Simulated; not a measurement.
## A computed series for Pb: response to strain

Take Pb in the fcc (Cu type) structure (space group Fm-3m, No. 225; relaxed with 0.1 eV smearing) as the base.

```yaml
crystal:
  lattice:
    - [0.00000, 2.46707, 2.46707]
    - [2.46707, 0.00000, 2.46707]
    - [2.46707, 2.46707, 0.00000]
  atoms:
    - { symbol: Pb, position: [0.00000, 0.00000, 0.00000] }
```

Strains are applied to the cell and any free atomic positions relax.

All numbers come from an electronic-structure code, PBEsol, PAW, cutoff 420 eV, spin-orbit coupling left out.

Notes on the quantities. energy relative to the base: free energy F.

```json
[
 {"case": "base", "energy relative to the base": "0 meV/atom", "pressure": "0.0 GPa", "shortest interatomic distance": "3.489 Å"},
 {"case": "isotropic strain −3.00 %", "energy relative to the base": "+40 meV/atom", "pressure": "5.4 GPa", "shortest interatomic distance": "3.384 Å"},
 {"case": "isotropic strain −2.00 %", "energy relative to the base": "+17 meV/atom", "pressure": "3.3 GPa", "shortest interatomic distance": "3.419 Å"},
 {"case": "isotropic strain −1.50 %", "energy relative to the base": "+9.5 meV/atom", "pressure": "2.4 GPa", "shortest interatomic distance": "3.437 Å"},
 {"case": "isotropic strain −1.00 %", "energy relative to the base": "+4.1 meV/atom", "pressure": "1.5 GPa", "shortest interatomic distance": "3.454 Å"},
 {"case": "isotropic strain −0.50 %", "energy relative to the base": "…", "pressure": "…", "shortest interatomic distance": "3.472 Å"},
 {"case": "isotropic strain +1.00 %", "energy relative to the base": "+3.9 meV/atom", "pressure": "-1.3 GPa", "shortest interatomic distance": "3.524 Å"},
 {"case": "isotropic strain +2.00 %", "energy relative to the base": "+15 meV/atom", "pressure": "-2.4 GPa", "shortest interatomic distance": "3.559 Å"},
 {"case": "isotropic strain +2.50 %", "energy relative to the base": "+23 meV/atom", "pressure": "-2.9 GPa", "shortest interatomic distance": "3.576 Å"},
 {"case": "isotropic strain +3.00 %", "energy relative to the base": "+32 meV/atom", "pressure": "-3.4 GPa", "shortest interatomic distance": "3.594 Å"}
]
```

Task: What belongs in the blanks?

Result: 
- isotropic strain −0.50 %, energy relative to the base: +1.0 meV/atom
- isotropic strain −0.50 %, pressure: 0.7 GPa

Stability against distortions was not tested.
